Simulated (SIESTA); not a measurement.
Input and output of a self-consistent single point for HfZrW₄ (F-43m, 6 atoms in the cell) (SIESTA)

Method of the run: SIESTA with GGA PBEsol, numerical atomic orbitals DZP, PseudoDojo PBEsol standard norm-conserving potentials (rewritten from UPF to PSML).

This input was run:

```
# files in the folder: Zr.psml Hf.psml W.psml (PseudoDojo PBEsol standard)
SystemName  HfZrW4
SystemLabel hfzrw4

NumberOfAtoms                6
NumberOfSpecies              3
%block ChemicalSpeciesLabel
  1 40 Zr
  2 72 Hf
  3 74 W
%endblock ChemicalSpeciesLabel
LatticeConstant              1.0 Bohr
%block LatticeVectors
     0.000000000    7.069556139    7.069556139
     7.069556139    0.000000000    7.069556139
     7.069556139    7.069556139    0.000000000
%endblock LatticeVectors
AtomicCoordinatesFormat      Ang
%block AtomicCoordinatesAndAtomicSpecies
     0.000000000    0.000000000    0.000000000  1
     5.611572000    5.611572000    5.611572000  2
     2.806010463    2.806010463    2.806010463  3
     2.806010463    4.676085537    4.676085537  3
     4.676085537    4.676085537    2.806010463  3
     4.676085537    2.806010463    4.676085537  3
%endblock AtomicCoordinatesAndAtomicSpecies

XC.functional                GGA
XC.authors                   PBEsol
PAO.BasisSize                DZP
PAO.EnergyShift              0.01 Ry
MeshCutoff                   300 Ry
%block kgrid.MonkhorstPack
    7   0   0  0.0
    0   7   0  0.0
    0   0   7  0.0
%endblock kgrid.MonkhorstPack
OccupationFunction           FD
ElectronicTemperature        0.1 eV

MaxSCFIterations             150
SCF.Mixer.Method             Broyden
SCF.Mixer.Weight             0.1
SCF.Mixer.History            8
SCF.DM.Tolerance             1.0E-04
Diag.ParallelOverK           true
WriteForces                  true
Charge.Mulliken              end
```

The program printed (abridged):

```
reinit: Reading from file input.fdf

reinit: System Name: HfZrW4
reinit: System Label: hfzrw4

coor:   Atomic-coordinates input format  =     Cartesian coordinates
coor:                                          (in Angstroms)

siesta: Atomic coordinates (Bohr) and species
siesta:      0.00000   0.00000   0.00000  1        1
siesta:     10.60433  10.60433  10.60433  2        2
siesta:      5.30259   5.30259   5.30259  3        3
siesta:      5.30259   8.83652   8.83652  3        4
siesta:      8.83652   8.83652   5.30259  3        5
siesta:      8.83652   5.30259   8.83652  3        6

siesta: System type = bulk

initatomlists: Number of atoms, orbitals, and projectors:      6   114   178

siesta: ******************** Simulation parameters ****************************
redata: Spin configuration                          = none
redata: Time-Reversal Symmetry                      = T
redata: Number of Atomic Species                    =        3
redata: Mesh Cutoff                                 =   300.0000 Ry
redata: Net charge of the system                    =     0.0000 |e|
redata: Min. number of SCF Iter                     =        0
redata: Max. number of SCF Iter                     =      150
redata: SCF convergence failure will abort job
redata: SCF mix quantity                            = Hamiltonian
redata: Mix DM or H after convergence               =   F
redata: Recompute H after scf cycle                 =   F
redata: Mix DM in first SCF step                    =   T
redata: No kicks to SCF
redata: DM Mixing Weight for Kicks                  =     0.5000
redata: Require Harris convergence for SCF          =   F
redata: Harris energy tolerance for SCF             =     0.000100 eV
redata: Require DM convergence for SCF              =   T
redata: DM tolerance for SCF                        =     0.000100
redata: Require EDM convergence for SCF             =   F
   [... lines left out ...]
diag: Parallel distribution                         =     1 x     1
diag: Used triangular part                          = Lower
diag: Absolute tolerance                            =  0.100E-15
diag: Orthogonalization factor                      =  0.100E-05
diag: Memory factor                                 =  1.0000

superc: Internal auxiliary supercell:     7 x     7 x     7  =     343
superc: Number of atoms, orbitals, and projectors:   2058  39102  61054

                        Single-point calculation

superc: Internal auxiliary supercell:     7 x     7 x     7  =     343
superc: Number of atoms, orbitals, and projectors:   2058  39102  61054

outcell: Unit cell vectors (Ang):
        0.000000    3.741048    3.741048
        3.741048    0.000000    3.741048
        3.741048    3.741048    0.000000

outcell: Cell vector modules (Ang)   :    5.290641    5.290641    5.290641
outcell: Cell angles (23,13,12) (deg):     60.0000     60.0000     60.0000
outcell: Cell volume (Ang**3)        :    104.7152
new_DM -- step:     1
Initializing Density Matrix...

Attempting to read DM from file... Failed...
DM filled with atomic data:

InitMesh: MESH = 48 x 48 x 48 = 110592
InitMesh: Mesh cutoff (required, used) =   300.000   341.239 Ry

stepf: Fermi-Dirac step function
        iscf     Eharris(eV)        E_KS(eV)     FreeEng(eV)     dDmax    Ef(eV) dHmax(eV)
   scf:    1   -11105.245853   -11150.897073   -11150.976267  1.675046 -3.370606  8.969970
   scf:    2   -11162.309240   -11157.614850   -11157.687711  0.214799 -3.602121  5.598397
   scf:    3   -11160.945077   -11159.913405   -11159.983029  0.165430 -3.835861  3.602292
   scf:    4   -11161.330051   -11160.760354   -11160.838039  0.141733 -4.138890  1.264002
   scf:    5   -11160.845553   -11160.814905   -11160.894843  0.024050 -4.171723  0.359536
   scf:    6   -11160.823144   -11160.820799   -11160.901185  0.011511 -4.181870  0.096221
   [... 2 lines left out ...]
   scf:    9   -11160.821440   -11160.821576   -11160.902696  0.001734 -4.185536  0.018432
   scf:   10   -11160.821654   -11160.821616   -11160.902705  0.000210 -4.185963  0.010502
   scf:   11   -11160.821701   -11160.821660   -11160.902710  0.000306 -4.186538  0.002699
   scf:   12   -11160.821712   -11160.821686   -11160.902711  0.000152 -4.186902  0.000422
   scf:   13   -11160.821707   -11160.821696   -11160.902711  0.000080 -4.187061  0.000219
SCF Convergence by DM+H criterion
max |DM_out - DM_in|         :     0.0000802058
max |H_out - H_in|      (eV) :     0.0002191195
SCF cycle converged after 13 iterations

Using DM_out to compute the final energy and forces

siesta: E_KS(eV) =           -11160.8217

siesta: E_KS - E_eggbox =    -11160.8217

siesta: Atomic forces (eV/Ang):
     1    0.000024    0.000024    0.000024
     2   -0.000094   -0.000094   -0.000094
     3   -0.019160   -0.019160   -0.019160
     4   -0.019090    0.019160    0.019160
     5    0.019160    0.019160   -0.019090
     6    0.019160   -0.019089    0.019160
   Tot   -0.000000   -0.000000   -0.000000
   Max    0.019160
   Res    0.015630    sqrt( Sum f_i^2 / 3N )
   Max    0.019160    constrained

Stress tensor Voigt[x,y,z,yz,xz,xy] (kbar):      -78.18      -78.18      -78.18       -0.11       -0.11       -0.11
(Free)E + p*V (eV/cell)   -11155.7927
Target enthalpy (eV/cell)   -11160.9027

siesta: Program's energy decomposition (eV):
siesta: Ebs     =     -2471.245250
siesta: Eions   =     19031.810548
siesta: Ena     =      5526.226880
siesta: Ekin    =      3002.446994
siesta: Enl     =      1586.332521
siesta: Eso     =         0.000000
siesta: Edftu   =         0.000000
siesta: DEna    =       201.646090
siesta: DUscf   =         4.723532
siesta: DUext   =         0.000000
siesta: Ex      =     -2269.200389
siesta: Ec      =      -181.186777
siesta: Exc     =     -2450.387166
siesta: Eharris =    -11160.821707
siesta: Etot    =    -11160.821696
siesta: FreeEng =    -11160.902711

siesta: Stress tensor (static) (eV/Ang**3):
siesta:    -0.048799   -0.000067   -0.000067
siesta:    -0.000067   -0.048799   -0.000067
siesta:    -0.000067   -0.000067   -0.048799

siesta: Cell volume =        104.715227 Ang**3

siesta: Pressure (static):
siesta:                Solid            Molecule  Units
siesta:           0.00053149          0.00052407  Ry/Bohr**3
siesta:           0.04879913          0.04811797  eV/Ang**3
siesta:          78.18483342         77.09348360  kBar

mulliken: Atomic and Orbital Populations:

Species: Zr
Atom  Qatom  Qorb
   [... lines left out ...]
              0.281   0.622   0.622   0.729   0.622   0.729  -0.086  -0.086

             -0.115  -0.086  -0.115

Species: W
Atom  Qatom  Qorb
               5s      6s      6s      5py     5pz     5px     6py     6pz
               6px     5dxy    5dyz    5dz2    5dxz    5dx2-y2 5dxy    5dyz
               5dz2    5dxz    5dx2-y2
   3 13.969   1.856   0.763  -0.063   1.942   1.942   1.942   0.286   0.286
              0.286   1.040   1.040   0.966   1.040   0.966  -0.066  -0.066

             -0.063  -0.066  -0.063
   4 13.969   1.856   0.763  -0.063   1.942   1.942   1.942   0.286   0.286
              0.286   1.040   1.040   0.966   1.040   0.966  -0.066  -0.066

             -0.063  -0.066  -0.063
   5 13.969   1.856   0.763  -0.063   1.942   1.942   1.942   0.286   0.286
              0.286   1.040   1.040   0.966   1.040   0.966  -0.066  -0.066

             -0.063  -0.066  -0.063
   6 13.969   1.856   0.763  -0.063   1.942   1.942   1.942   0.286   0.286
              0.286   1.040   1.040   0.966   1.040   0.966  -0.066  -0.066

             -0.063  -0.066  -0.063

mulliken: Qtot =       80.000

Mulliken Atomic Populations:
Atom #   charge [q] valence [e]  Species
     1     0.264889   11.735111  Zr
     2    -0.390590   12.390590  Hf
     3     0.031459   13.968541  W
     4     0.031414   13.968586  W
     5     0.031414   13.968586  W
     6     0.031414   13.968586  W
 Total    -0.000000
```

The run converged in 13 iterations.

The starting cell comes from a database of computed structures (which also holds hypothetical and non-ambient phases and stackings), without a prior relaxation at this level. Its lattice was rescaled by a random factor within 2.5 % of one. Spin polarisation is off. Values carry the incompleteness of an atom-centred basis. Mulliken charges depend strongly on that basis: the opposite signs on Zr and Hf, which are chemically alike, are no sign of real charge transfer. With a pressure of about 8 GPa the cell is away from its equilibrium volume at this level.

Cost on one core of a shared machine: roughly 3 min.
